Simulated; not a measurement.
## BaS: response to strain

Take BaS in the rock salt structure (space group Fm-3m, No. 225) as the base.

```
BaS
1.0
    0.00000     3.21440     3.21440
    3.21440     0.00000     3.21440
    3.21440     3.21440     0.00000
Ba S
1 1
Direct
  0.00000   0.00000   0.00000
  0.50000   0.50000   0.50000
```

Cartesian axes are those of the cell as printed.

Strains are applied to the cell and any free atomic positions relax.

Computed with Kohn–Sham DFT with the PBE functional, run with PAW and 420 eV plane waves, no spin-orbit coupling.

| uniaxial strain ε_zz (%) | band gap (eV) |
|---|---|
| -3 | 2.10 |
| -2.5 | ? |
| -2 | 2.15 |
| -1.5 | 2.17 |
| -1 | 2.19 |
| -0.5 | 2.21 |
| 0 | 2.23 |

Problem. Fit E_g = E₀ + Dε (ε in %) to the rows shown and predict the withheld row.

Solution. Least squares on the printed values gives E₀ = 2.23 eV, D = 42.9 meV per % of strain (largest residual 0.00 eV); this predicts 2.13 eV, and the run gives 2.13 eV, in agreement.

Stability against distortions was not tested.
